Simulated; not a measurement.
Surface: alpha-Al2O3(0001), fully hydroxylated, (sqrt3 x sqrt3)R30 cell, 3 oxygen layers, lowest OH layer fixed; cell 8.3 x 8.3 Å at 120°; about 4 Å thick over the host's atoms, 18 atoms held. Calculation: PBE-D3(BJ) (plane waves to 420 eV, PAW). Sampling: 1x1x1 k points. The slab states were run without spin polarisation. No Hubbard U. Slab thickness, cell and mesh are as stated and are not converged limits. No zero-point or entropy terms are included. Each state was relaxed from one prepared geometry.

One MoF6 a cell is brought to alpha-Al2O3(0001). Relaxed result near the molecule:

| atom | x (Å) | y (Å) | z (Å) |
|---|---|---|---|
| O(0) | -6.391 | 5.421 | 6.187 |
| O(3) | -3.907 | 4.160 | 6.145 |
| O(8) | -6.484 | 2.800 | 6.199 |
| H(48) | -6.301 | 5.107 | 7.097 |
| H(51) | -3.644 | 4.255 | 7.069 |
| H(52) | -5.902 | 0.236 | 7.035 |
| H(53) | -8.534 | 4.480 | 7.100 |
| H(55) | -4.483 | 2.147 | 6.219 |
| H(56) | -6.925 | 2.892 | 7.054 |
| Mo(a0) | -5.488 | 3.048 | 10.081 |
| F(a1) | -5.716 | 1.576 | 8.975 |
| F(a2) | -5.318 | 4.548 | 11.143 |
| F(a3) | -4.034 | 3.611 | 9.068 |
| F(a4) | -6.966 | 2.528 | 11.058 |
| F(a5) | -4.365 | 2.079 | 11.176 |
| F(a6) | -6.616 | 4.021 | 8.922 |

### Question
What is the adsorption energy against the free MoF6 and the slab before, and how much of it is dispersion?

### Answer
-0.45 eV (negative: bound); the D3 term gives -0.33 eV of it. Its closest contacts to the rest of the cell: F(a3)...H(51) 2.14 Å, F(a6)...H(48) 2.15 Å, F(a6)...H(56) 2.20 Å.
